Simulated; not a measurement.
**Lattice parameter c of BeS (model structure, started from the litharge type, P4/mmm, No. 123, 4 atoms in the cell) at several levels of theory**

No measured value is used here. In all three relaxations the puckered litharge layers (P4/nmm) became flat square BeS sheets stacked straight above one another (P4/mmm), so c is the distance between sheets.

Put these levels in order of the lattice parameter c that they give for BeS (model structure, started from the litharge type, P4/mmm, No. 123, 4 atoms in the cell), smallest first: PBE, PBE-D3(BJ), PBEsol.

PBE-D3(BJ) (3.972 Å), PBEsol (4.735 Å), PBE (5.379 Å)

The program's density-functional and Hartree–Fock values are scalar-relativistic unless marked +SOC, with PAW data made under PBE.

A model structure was made by putting elements into a prototype or built by hand; it is no filed structure, need not be a known phase, and can be a saddle point held by its symmetry.
